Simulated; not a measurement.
## What uniaxial strain ε_zz = −1.00 % does to BeSe

Consider BeSe in the zinc blende structure (space group F-43m, No. 216; a = 5.1776 Å). Axes: x, y, z lie along the cube axes.

One thing is altered: the cell is compressed by 1.00 % along z with no lateral relaxation, atoms relaxed at fixed cell.

Level of theory: PBE, no spin-orbit coupling. Settings: 11×11×11 k-points, 0.05 eV Fermi–Dirac smearing.

- Volume per atom = 17.18 Å³ (base 17.35 Å³)
- Shortest interatomic distance = 2.235 Å (base 2.242 Å)
- Energy relative to the base (free energy F) = +0.7 meV/atom
- Pressure (mean of the normal stresses, compression positive) = 7.8 kbar (base 0.1 kbar)
- Band gap = 2.57 eV (base 2.67 eV)
- Gap character = indirect, Γ → M
- Smallest direct gap = 4.26 eV (base 4.22 eV)
- Electron mass = 0.88 mₑ along k, 0.27 mₑ across (at X) (base 0.90 mₑ along k, 0.27 mₑ across (at X))
- Hole mass = 0.24 mₑ along z, 0.47 mₑ across (at Γ)
- Valence-band top at Γ (three highest levels, from the VBM) = 0.00, -0.05, -0.05 eV (base 0.00, 0.00, 0.00 eV)
- Stress (xx, yy, zz, yz, xz, xy; compression positive) = (0.52, 0.52, 1.30, 0.00, 0.00, 0.00) GPa

Effective masses come from finite differences of ±0.01 Å⁻¹. Along k means along the line from Γ to the band edge. No phonon test of stability was made. k-point labels follow each cell's own Brillouin zone.
